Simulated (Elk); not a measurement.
## Several settings converged on NiAl (P4mm, 2 atoms in the cell)

```
NiAl
1.0
    2.88133     0.00000     0.00000
    0.00000     2.88133     0.00000
    0.00000     0.00000     2.88133
Al Ni
1 1
Cartesian
  1.44067   1.44067   1.49066
  0.00000   0.00000   0.00000
```

Base method: LDA (PW92), all-electron FP-LAPW, Elk's shipped species files, APW+lo basis with extra local orbitals (Elk 10.2.4).

Base settings: xctype = 3; rgkmax = 8; stype = 3; swidth = 0.00367493 Ha; ngridk = 4 4 4; tforce = true; gmaxvr = 18 1/bohr; lmaxapw = 10; lmaxo = 8; nxlo = 2.

**The setting gmaxvr**

The mesh stays at the base's, so the ladder's end is converged at best in this setting alone.

Only quantities that move along the ladder and can be compared are tabulated.

```tsv
gmaxvr	free energy less the last step's (meV/atom)
8 1/bohr	2.31
10 1/bohr	0.20
12 1/bohr	0.18
14 1/bohr	0.15
16 1/bohr	0.12
18 1/bohr	0.09
20 1/bohr	0.07
24 1/bohr	0.00
```

Coarsest gmaxvr that holds the free energy within 1 meV/atom of the last step, with all finer ones: 10 1/bohr; the step before is off by 2.3 meV/atom.

**The setting lmaxo**

Moved along: lmaxi, at lmaxo = 3 only (from 4 to 3); it stays at 4 on all other steps.

The mesh stays at the base's, so the ladder's end is converged at best in this setting alone.

Only quantities that move along the ladder and can be compared are tabulated.

| lmaxo | free energy less the last step's (meV/atom) |
|---|---|
| 3 | 6.83 |
| 4 | 1.26 |
| 5 | 1.33 |
| 7 | -0.01 |
| 8 | 0.00 |

Coarsest lmaxo that holds the free energy within 1 meV/atom of the last step, with all finer ones: 7; the step before is off by 1.3 meV/atom.

On the base run: the starting cell has typed, rounded lattice constants, without a prior relaxation at this level. Its lattice was rescaled by up to half a per cent. One atom was moved a little off its site on purpose. Spin polarisation is off. Values depend on the basis (sphere radii, cutoffs, local orbitals), which need not be converged. Without a gap this mesh is coarse (it stands for a supercell whose shortest vector is 12 Å).
